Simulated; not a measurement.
# AlN, pressure series

Start from AlN in the rock salt structure (space group Fm-3m, No. 225; a = 4.0706 Å; a model cell, its experimental status unchecked).

Cell and atoms are relaxed at each pressure.

Computed with PBE, spin-orbit coupling left out.

```
pressure (GPa)  volume per atom (Å³/atom)
--------------  -------------------------
-2                                  8.499
-1                                  8.465
0                                   8.431
0.3                                     ?
0.7                                 8.408
3                                   8.333
5                                   8.271
7.5                                 8.197
10                                  8.126
```

Q: Fit the third-order Birch–Murnaghan form P(V) = (3B₀/2)[(V₀/V)^(7/3) − (V₀/V)^(5/3)]·[1 + (3/4)(B₀′ − 4)((V₀/V)^(2/3) − 1)] (squares taken in P) to the rows shown and predict the withheld row.

A: Least squares on the printed values gives V₀ = 8.431 Å³/atom, B₀ = 251 GPa, B₀′ = 4.2; this predicts 8.421 Å³/atom, and the run gives 8.421 Å³/atom, in agreement.

Load acts through the strain it causes; cell and atoms are relaxed under it. Stability against distortions was not tested. Competing high-pressure phases were not computed. The base started in Pnma and relaxed to Fm-3m at this level. This is not the structure that AlN has at room temperature and ambient pressure.
